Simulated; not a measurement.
One base run on Li2Se (Fm-3m, 3 atoms in the cell) and variants with one or two settings moved

```xyz
3
Lattice="0.0000 3.0073 3.0073 3.0073 0.0000 3.0073 3.0073 3.0073 0.0000" Properties=species:S:1:pos:R:3 pbc="T T T"
Li     4.5109     4.5109     4.5109
Li     1.5036     1.5036     1.5036
Se     0.0000     0.0000     0.0000
```

Base run A: PBE, self-consistent single point.

Its settings: basis.ecutwfc = 420 eV; kpoints.mp_grid.grid = 5 5 5; hamiltonian.xc = pbe; hamiltonian.pseudopotentials = {kind: paw} (the program's default PAW files); scf.occupations.method = fixed.

The starting cell comes from a database of computed structures (which also holds hypothetical and non-ambient phases and stackings), without a prior relaxation at this level. Its lattice was rescaled by a random factor within 2.5 % of one. The program's pressure includes its estimate of the finite-basis (Pulay) stress.

ΔF is the free energy per atom less that of run A. 

Runs:
- B: scf.convergence.dr2_threshold: default (1e-07 eV) → 0.0001 eV
- C: 2 x 2 x 2 supercell at the zone centre alone; kpoints.mp_grid.grid: 5 5 5 → 1 1 1
- D: crystal.symmetry.detect: default → false
- E: scf.mixing.algorithm: default (the program chose MSR1) → broyden
- F: scf.eigensolver.kind: default (the program chose band_cg) → davidson
- G: scf.mixing.algorithm: default (the program chose MSR1) → anderson; scf.mixing.beta: default → 0.7

```tsv
run	ΔF (meV/atom)	pressure (GPa)	gap on the mesh (eV)	k-points	valence electrons
A	0.00	-0.13	3.240	10	22
B	0.00	-0.13	3.240	10	22
C	210.5	2.42	2.874	1	176
D	0.00	-0.13	3.240	63	22
E	0.00	-0.13	3.240	10	22
F	0.00	-0.13	3.240	10	22
G	0.00	-0.13	3.240	10	22
```

Run D against A: The free energy is nearly the same (within 1 meV/atom), the pressure stays at -0.13 GPa and the gap on the mesh stays at 3.240 eV.

Run C against A: The free energy rises by 211 meV/atom, the pressure goes from -0.13 to 2.42 GPa and the gap on the mesh goes from 3.240 to 2.874 eV. The energy and pressure shift because the sampling is too coarse. The gaps are read at different k-points: the supercell's zone centre folds in the primitive cell's X point, which the 5 x 5 x 5 mesh misses, so run A's gap can lie above the true PBE gap.

Run B against A: The free energy stays essentially unchanged (within 1 meV/atom), the pressure stays at -0.13 GPa and the gap on the mesh stays at 3.240 eV.

Keys are those of the program.
